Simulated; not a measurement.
Step 6 of a relaxation of a melt-quenched model of amorphous Ta$_{16}$O$_{42}$Ge. It is a model cell: composition and starting density were chosen by hand, and all elements were melted together.

```
CELL_PARAMETERS angstrom
      9.56878     0.00000     0.00000
      0.00000     9.56878     0.00000
      0.00000     0.00000     9.56878
ATOMIC_POSITIONS crystal
  Ta 0.26711 0.55448 0.66065
  Ta 0.43148 0.71245 0.91126
  Ta 0.06293 0.36277 0.26777
  Ta 0.79199 0.08710 0.08585
  Ta 0.92917 0.35298 0.62291
  Ta 0.37448 0.60870 0.29445
  Ta 0.43095 0.08490 0.94932
  Ta 0.72697 0.84572 0.40539
  Ta 0.79975 0.80808 0.81421
  Ta 0.58898 0.17322 0.58822
  Ta 0.07511 0.87388 0.53567
  Ta 0.32350 0.00497 0.36252
  Ta 0.14403 0.27983 0.85235
  Ta 0.12062 0.09141 0.13808
  Ta 0.84937 0.46327 0.98505
  Ta 0.61253 0.56881 0.58107
  O  0.12562 0.95833 0.31208
  O  0.63288 0.66229 0.39668
  O  0.11736 0.30227 0.06413
  O  0.50081 0.13092 0.76038
  O  0.98056 0.98285 0.06275
  O  0.98396 0.41584 0.83268
  O  0.43228 0.27628 0.01931
  O  0.48265 0.44878 0.25877
  O  0.48559 0.59253 0.73939
  O  0.39783 0.56774 0.49894
  O  0.87357 0.65423 0.91555
  O  0.70383 0.75570 0.63695
  O  0.19690 0.52627 0.28193
  O  0.67155 0.99859 0.51332
  O  0.93937 0.36423 0.42346
  O  0.19537 0.22247 0.31050
  O  0.92641 0.48359 0.15923
  O  0.37548 0.89518 0.89071
  O  0.10906 0.46214 0.59625
  O  0.91596 0.81012 0.42622
  O  0.82371 0.25686 0.97672
  O  0.67184 0.22382 0.20465
  O  0.05391 0.20168 0.69678
  O  0.74187 0.93453 0.23461
  O  0.79147 0.98125 0.89695
  O  0.23053 0.00002 0.54649
  O  0.32861 0.03649 0.15514
  O  0.39032 0.81756 0.34992
  O  0.39698 0.66620 0.10044
  O  0.17910 0.71705 0.56140
  O  0.65080 0.47540 0.01603
  O  0.20871 0.10499 0.92988
  O  0.59227 0.03891 0.03411
  O  0.45565 0.13258 0.44059
  O  0.96976 0.87031 0.69868
  O  0.62279 0.75873 0.90218
  O  0.57162 0.36965 0.55730
  O  0.24788 0.64961 0.83210
  O  0.78243 0.21612 0.63010
  O  0.29301 0.37352 0.77430
  O  0.94594 0.18201 0.21766
  O  0.79026 0.49864 0.64517
  Ge 0.56525 0.34844 0.12646
```

The numbers are results of PBE, scalar-relativistic without spin-orbit coupling (plane waves to 420 eV, PAW), not measurements. Sampling: the zone centre alone; Fermi-Dirac width 0.02 eV; no spin polarisation.

Question: Give the forces on the atoms.

Answer: 
```csv
atom,Fx,Fy,Fz
Ta1,0.03,-0.14,-0.03
Ta2,0.00,0.20,0.10
Ta3,-0.18,0.03,0.11
Ta4,0.27,0.34,-0.02
Ta5,0.02,-0.12,-0.46
Ta6,-0.09,-0.17,-0.03
Ta7,-0.08,0.23,0.25
Ta8,-0.04,0.17,-0.01
Ta9,0.26,0.05,-0.18
Ta10,0.00,0.04,0.18
Ta11,0.28,0.13,0.06
Ta12,-0.01,-0.17,-0.07
Ta13,-0.17,-0.05,0.24
Ta14,0.14,-0.38,-0.03
Ta15,-0.18,-0.19,0.33
Ta16,-0.13,-0.14,0.02
O17,-0.11,0.07,-0.01
O18,0.01,-0.03,0.04
O19,0.02,0.02,-0.26
O20,0.07,0.02,-0.19
O21,-0.14,-0.05,0.01
O22,0.16,-0.03,0.00
O23,0.02,-0.04,-0.11
O24,-0.01,0.20,-0.04
O25,0.08,-0.05,-0.08
O26,0.01,-0.01,0.01
O27,-0.01,0.26,-0.07
O28,0.00,0.04,0.01
O29,0.08,0.13,0.08
O30,0.17,-0.21,-0.02
O31,0.04,-0.06,0.21
O32,0.05,0.12,0.15
O33,-0.04,-0.04,-0.13
O34,0.00,-0.34,-0.08
O35,0.18,0.06,0.08
O36,-0.08,-0.10,-0.05
O37,-0.08,-0.18,0.03
O38,0.19,0.05,-0.01
O39,-0.03,0.02,-0.08
O40,-0.04,-0.07,0.06
O41,0.08,-0.04,-0.09
O42,-0.07,-0.05,-0.02
O43,-0.01,0.02,-0.05
O44,0.02,0.19,0.02
O45,0.07,0.03,-0.09
O46,-0.04,0.11,-0.08
O47,0.16,0.06,0.04
O48,-0.03,0.06,-0.05
O49,-0.09,-0.02,-0.03
O50,-0.06,0.00,-0.06
O51,-0.13,0.00,0.07
O52,-0.40,-0.11,0.12
O53,-0.09,0.21,0.05
O54,-0.01,-0.01,0.00
O55,0.02,0.01,-0.04
O56,0.04,0.10,-0.09
O57,0.02,-0.01,0.03
O58,-0.06,0.02,0.11
Ge59,-0.06,-0.19,0.19
```
(forces in eV/Å)
